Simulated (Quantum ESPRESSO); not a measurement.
The end of a Quantum ESPRESSO log for SiNi2 (Pnma, 12 atoms in the cell) (DFT, LDA (PZ), plane waves, PSlibrary ultrasoft (LDA) pseudopotentials):

```
     Self-consistent Calculation

     iteration #  1     ecut=    50.00 Ry     beta= 0.70

     Threshold (ethr) on eigenvalues was too large:
     Diagonalizing with lowered threshold

     negative rho (up, down):  2.642E-03 0.000E+00

     total energy              =    -847.05036617 Ry
     estimated scf accuracy    <       0.64221905 Ry

     iteration #  2     ecut=    50.00 Ry     beta= 0.70
     c_bands:  5 eigenvalues not converged

     negative rho (up, down):  8.437E+00 0.000E+00

     total energy              =    -632.53098265 Ry
     estimated scf accuracy    < 5423363.08005993 Ry

   [... lines left out ...]
     estimated scf accuracy    <57377363.55476574 Ry

   [... 32 blocks of this kind left out ...]

     iteration # 36     ecut=    50.00 Ry     beta= 0.70

     negative rho (up, down):  8.601E+02 0.000E+00

     total energy              = 5353717.14614384 Ry
     estimated scf accuracy    <66890146.28852073 Ry

     iteration # 37     ecut=    50.00 Ry     beta= 0.70

 %%%%%%%%%%%%%%%%%%%%%%%%%%%%%%%%%%%%%%%%%%%%%%%%%%%%%%%%%%%%%%%%%%%%%%%%%%%%%%
     Error in routine c_bands (1):
     too many bands are not converged
 %%%%%%%%%%%%%%%%%%%%%%%%%%%%%%%%%%%%%%%%%%%%%%%%%%%%%%%%%%%%%%%%%%%%%%%%%%%%%%

     stopping ...
```

Main settings of its input:

ecutwfc: 50 Ry
ecutrho: 300 Ry
occupations: smearing
smearing: cold
degauss: 0.0099958 Ry
potentials: {Si: Si.pz-n-rrkjus_psl.1.0.0.UPF, Ni: Ni.pz-n-rrkjus_psl.1.0.0.UPF}
K_POINTS: automatic 3 4 2 1 1 1
conv_thr: 1e-10 Ry

What can be behind this stop?

The self-consistency cycle diverged long before the stop. From iteration 2 on, the estimated accuracy is in the millions of Ry and the density has large negative parts, so the diagonaliser ends up working on a meaningless potential. The failed bands in iteration 37 are thus a late symptom. What set off the divergence can't be told from this log alone: the mixing step, the poorly converged bands of iteration 2 and a density cutoff too low for the ultrasoft potentials are candidates.

Usual remedies, not tested here, are a smaller mixing step, another diagonalisation method, or a higher cutoff, above all for the density.

The starting cell comes from a database of computed structures (which also holds hypothetical and non-ambient phases and stackings), without a prior relaxation at this level. Its lattice was rescaled by a random factor within 2.5 % of one.
